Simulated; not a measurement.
A self-consistent single point of LiMnN₂ (I-42d, 8 atoms in the cell) with the unnamed code

Method of the run: PBEsol, PAW files made with PBE (plane waves; the unnamed code).

Input:

Unnamed-code input:
```yaml
crystal:
  lattice:
    - [-2.280690, 2.280690, 4.196060]
    - [2.280690, -2.280690, 4.196060]
    - [2.280690, 2.280690, -4.196060]
  atoms:
    - { symbol: Li, position: [0.250000, 0.750000, 0.500000] }
    - { symbol: Li, position: [0.500000, 0.500000, 0.000000] }
    - { symbol: Mn, position: [0.750000, 0.250000, 0.500000], spin: 4.0 }
    - { symbol: Mn, position: [0.000000, 0.000000, 0.000000], spin: 4.0 }
    - { symbol: N, position: [0.375000, 0.943480, 0.068480] }
    - { symbol: N, position: [0.056520, 0.125000, 0.431520] }
    - { symbol: N, position: [0.875000, 0.306520, 0.931520] }
    - { symbol: N, position: [0.693480, 0.625000, 0.568480] }
kpoints:
  mp_grid: { grid: [5, 5, 5] }
hamiltonian:
  xc: pbesol
  pseudopotentials: { paw: { folder: ./paw }, kind: paw }
magnetization:
  spin_polarized: true
scf:
  occupations: { method: gaussian, width: 0.2 }
output:
  forces: true
  eigenvalues: true
  stress: true
```

Output (repeated stretches shortened):

```
WARN basis.ecutwfc = 420 eV, the default
WARN dft: RAYON_NUM_THREADS=1 ignored (pool sized by the plan → 1); use --threads N
Pseudopotentials: kind: paw
Pseudopotential: Li, paw, valence charge 3
Pseudopotential: Mn, paw, valence charge 15
Pseudopotential: N, paw, valence charge 5
Crystal: 8 atoms, lattice volume = 87.304 Å³
Basis set: ecut = 420 eV, 1687 PW (Γ), exchange–correlation on 72×72×72 points (8 copies of the dense FFT grid, shifted against one another)
Bands: 40, of which v1, the nominal top of the filled ones, is band 28 counted from 1 (27 counted from 0)
Symmetry: 8 space group operations
Space group: I-42d (ITA 122), of the structure as read, at distance tolerance 4.4e-5 Å
Magnetic group: BNS 122.333 (UNI 993), of the structure as read, at distance tolerance 4.4e-5 Å
k-points: 18 of 125 (time reversal used)
PAW frozen core: Mn, regenerated for the run's functional, and the local potential with it
PAW frozen core: N, regenerated for the run's functional, and the local potential with it
Initial density: superposition of atomic densities (chi_scale 0.1, normalization cell, long waves kept (reshape's long-wave potential 0.01 eV rms))
Starting moments: Σ|m| = 8 μB on 2 of 8 sites
Initial wavefunctions: pseudopotential atomic-orbital guess
Eigensolver: davidson
Functional: x = pbesol(κ = 0.804, μ = 0.12345679012345678), c = pbesol(β = 0.046)
SCF iter   1: F=—  HF=-9661.877904 eV  |F-HF|=—  |Δ(HF+E_count)|=         —  Δρ=1.18e-1 (↑1.18e-1 ↓1.00e-1)  dr2=4.42e0  dr2_m=8.61e0  M=3.627 μB ∫|m|=4.063 μB  β_m=0.30  ethr=3.10e-3  ⟨swp⟩=6.2  Hψ=5320  notcnv=0
Mixer restart at iter 1: flushing history
all-band conjugate gradients solve this SCF's bands
preconditioner: auto → Kerker (q_TF=auto, 2.534 Å⁻¹)
spin=Collinear: Kerker preconditioning applied to the charge; magnetization (m = ρ↑ − ρ↓) channel mixes plain (no charge-response kernel on spin).
SCF iter   2: F=—  HF=-9659.574166 eV  |F-HF|=—  |Δ(HF+E_count)|=         —  Δρ=9.73e-2 (↑7.75e-2 ↓9.73e-2)  dr2=1.59e0  dr2_m=5.82e0  M=3.097 μB ∫|m|=3.603 μB  β_m=0.30  ethr=3.10e-3  ⟨swp⟩=2.7  Hψ=2566  notcnv=0  defer=135
Mixer restart at iter 2: flushing history
SCF iter   3: F=—  HF=-9659.853648 eV  |F-HF|=—  |Δ(HF+E_count)|=   2.79e-1  Δρ=8.45e-2 (↑6.14e-2 ↓8.45e-2)  dr2=1.31e0  dr2_m=4.09e0  M=2.706 μB ∫|m|=3.202 μB  β_m=0.49  ethr=2.84e-3  ⟨swp⟩=2.0  Hψ=1689  notcnv=0  defer=135
SCF iter   4: F=—  HF=-9660.966893 eV  |F-HF|=—  |Δ(HF+E_count)|=    1.11e0  Δρ=3.03e-2 (↑3.03e-2 ↓1.50e-2)  dr2=3.92e-1  dr2_m=3.37e-1  M=1.756 μB ∫|m|=2.062 μB  β_m=0.57  ethr=2.34e-3  ⟨swp⟩=2.5  Hψ=2943  notcnv=0  defer=138
SCF iter   5: F=—  HF=-9660.702942 eV  |F-HF|=—  |Δ(HF+E_count)|=   2.64e-1  Δρ=6.14e-3 (↑5.33e-3 ↓6.14e-3)  dr2=1.06e-1  dr2_m=1.18e-2  M=1.301 μB ∫|m|=1.539 μB  β_m=0.62  ethr=7.00e-4  ⟨swp⟩=2.0  Hψ=2420  notcnv=0  defer=130
SCF iter   6: F=—  HF=-9660.723865 eV  |F-HF|=—  |Δ(HF+E_count)|=   2.09e-2  Δρ=6.55e-3 (↑6.55e-3 ↓4.65e-3)  dr2=7.43e-2  dr2_m=2.09e-3  M=1.325 μB ∫|m|=1.515 μB  β_m=0.81  ethr=1.90e-4  ⟨swp⟩=1.5  Hψ=1476  notcnv=0  defer=130
SCF iter   7: F=—  HF=-9660.768550 eV  |F-HF|=—  |Δ(HF+E_count)|=   4.47e-2  Δρ=4.81e-3 (↑4.70e-3 ↓4.81e-3)  dr2=6.39e-2  dr2_m=4.37e-4  M=1.329 μB ∫|m|=1.498 μB  β_m=0.91  ethr=1.33e-4  ⟨swp⟩=1.2  Hψ=1520  notcnv=0  defer=128
SCF iter   8: F=—  HF=-9660.773681 eV  |F-HF|=—  |Δ(HF+E_count)|=   5.13e-3  Δρ=1.01e-3 (↑6.11e-4 ↓1.01e-3)  dr2=1.34e-3  dr2_m=2.10e-4  M=1.338 μB ∫|m|=1.500 μB  β_m=0.95  ethr=1.14e-4  ⟨swp⟩=2.3  Hψ=2230  notcnv=0  defer=128
SCF iter   9: F=—  HF=-9660.773883 eV  |F-HF|=—  |Δ(HF+E_count)|=   2.02e-4  Δρ=5.53e-4 (↑5.53e-4 ↓1.73e-4)  dr2=5.04e-4  dr2_m=4.80e-5  M=1.354 μB ∫|m|=1.514 μB  β_m=0.98  ethr=2.40e-6  ⟨swp⟩=2.1  Hψ=2641  notcnv=0  defer=128
SCF iter  10: F=—  HF=-9660.773841 eV  |F-HF|=—  |Δ(HF+E_count)|=   4.23e-5  Δρ=2.10e-4 (↑2.10e-4 ↓8.85e-5)  dr2=4.51e-5  dr2_m=1.44e-5  M=1.365 μB ∫|m|=1.525 μB  β_m=0.99  ethr=9.00e-7  ⟨swp⟩=1.5  Hψ=1469  notcnv=0  defer=128
SCF iter  11: F=—  HF=-9660.773836 eV  |F-HF|=—  |Δ(HF+E_count)|=   4.85e-6  Δρ=5.03e-5 (↑5.03e-5 ↓1.09e-5)  dr2=3.44e-6  dr2_m=4.10e-7  M=1.372 μB ∫|m|=1.533 μB  β_m=0.99  ethr=8.06e-8  ⟨swp⟩=2.4  Hψ=1935  notcnv=0  defer=128
SCF iter  12: F=—  HF=-9660.773835 eV  |F-HF|=—  |Δ(HF+E_count)|=   4.05e-7  Δρ=6.31e-6 (↑4.22e-6 ↓6.31e-6)  dr2=1.41e-8  dr2_m=2.04e-8  M=1.373 μB ∫|m|=1.535 μB  β_m=1.00  ethr=6.14e-9  ⟨swp⟩=1.6  Hψ=1654  notcnv=0  defer=128
SCF iter  13: F=-9660.773835 eV  HF=-9660.773835 eV  |F-HF|=1.80e-8  |Δ(HF+E_count)|=   1.10e-8  Δρ=3.22e-6 (↑1.69e-6 ↓3.22e-6)  dr2=2.16e-8  dr2_m=5.33e-10  M=1.374 μB ∫|m|=1.535 μB  ethr=2.51e-11  ⟨swp⟩=7.8  Hψ=5475  notcnv=0
SCF 1 converged in 13 iterations: F = -9660.773835 eV  dr2 = 2.16e-8
SCF converged after 13 iterations
Magnetization: 1.3736 μB (28.6868 up, 27.3132 down)
Absolute magnetization: 1.5342 μB (∫|ρ↑−ρ↓|, with the PAW one-centre terms)
Spin contamination: 0.0339 ħ² per cell (⟨S²⟩ above its minimum at these occupations)
Per-site moments (μB) at R_I (Å): [(0.002915189273653604, 0.876131025679347), (0.0029151892736537437, 0.8761310256793472), (0.5617887133694227, 0.7246831276498885), (0.5617887133694236, 0.7246831276498887), (-0.006700703092474823, [...]
Free energy (F): -9660.773835 eV
Harris-Foulkes:  -9660.773835 eV  (|F-HF|=1.80e-8)
Internal energy: -9660.682550 eV  (E = F + TS)
E sigma→0 (E₀):  -9660.728193 eV
Entropy (-TS):   -0.091285 eV (-11.411 meV/atom)
Fermi energy:    7.643790 eV
--- Per-component energies (eV) ---
  E_band       = -867.038874
  E_kinetic    = 1176.032191
  E_local      = -7079.420723  (includes V_loc(G=0)·N_el)
  E_nonlocal   = 1003.765479
  E_hartree    = 2710.749220
  E_xc         = -468.791243
  E_vxc        = -599.413363  (∫ρ·V_xc dr)
  E_paw        = -3119.239305  (= ΣΔE_a)
  E_vpaw       = -789.516347  (= ΣTr[D̂ρ^β])
  E_aug_tail   = 0.004016  (compensation charges beyond the density's cutoff)
  E_ewald      = -3884.233880
  E_core_change = 0.451696  (= ΣΔE_core)
  E_smearing   = -0.091285  (= −TS)
  E_closure    = 0.000000  (closes the sum)
  Σ components = -9660.773835   (vs F -9660.773835, Δ=0.00e0)
--- Forces (eV/Å), atoms counted from 1 ---
  atom   1  Li     0.00000000     0.00000000     0.00000000
  atom   2  Li     0.00000000    -0.00000000     0.00000000
  atom   3  Mn     0.00000000     0.00000000     0.00000000
  atom   4  Mn     0.00000000    -0.00000000     0.00000000
  atom   5  N      0.39820515     0.00000000     0.00000000
  atom   6  N     -0.00000000    -0.39820515     0.00000000
  atom   7  N     -0.39820515     0.00000000    -0.00000000
  atom   8  N     -0.00000000     0.39820515     0.00000000
  max |Σ_I F_I| component: 5.03e-17 eV/Å
--- Stress (GPa, compression-positive) ---
       -5.800597       0.000000       0.000000
       -0.000000      -5.800597       0.000000
        0.000000      -0.000000      -6.337803
  P = ⅓ Tr σ = -5.9797 GPa (-59.797 kbar)
  The stress holds the Pulay correction. Without it, at fixed plane waves, as pw.x and ABINIT print it: P = -6.3440 GPa
--- Band table (eV; the first three rows and the last of 36) ---
  k-point 0 ↑: bands = ["-72.6080", "-72.6003", "-41.5526", "-41.5224", "-41.5224", "-41.5009", "-41.4935", "-41.4935", "-36.7329", "-36.7197", "-7.6314", "-6.0419", "-6.0419", "-5.9600", "2.1413", "2.4219", "2.5451", "2.5451", "2.6318", "3.2751", [...]
  k-point 1 ↑: bands = ["-72.6072", "-72.6010", "-41.5511", "-41.5282", "-41.5197", "-41.4975", "-41.4962", "-41.4929", "-36.7316", "-36.7209", "-7.4258", "-6.1690", "-6.1031", "-5.9873", "2.2132", "2.3241", "2.5267", "2.6033", "2.6412", "3.1041", [...]
  k-point 2 ↑: bands = ["-72.6053", "-72.6029", "-41.5463", "-41.5381", "-41.5126", "-41.5037", "-41.4932", "-41.4921", "-36.7282", "-36.7241", "-6.9209", "-6.4318", "-6.1916", "-6.1423", "2.0655", "2.2792", "2.5587", "2.6036", "2.7019", "2.8271", [...]
  k-point 17 ↓: bands = ["-71.8593", "-71.8585", "-40.9492", "-40.9441", "-40.7294", "-40.7261", "-40.6952", "-40.6926", "-36.7230", "-36.7218", "-6.8195", "-6.7266", "-6.0899", "-6.0037", "2.1796", "2.1892", "2.4176", "2.4600", "2.9631", "3.0432", [...]
```

The run converged in 13 iterations.

The starting cell comes from a database of computed structures (which also holds hypothetical and non-ambient phases and stackings), without a prior relaxation at this level. The moments shrank to a small part of their start, a low-spin state that need not be the lowest. With a pressure of about -6 GPa the cell is away from its equilibrium volume at this level. The unnamed code's pressure includes its estimate of the finite-basis (Pulay) stress.
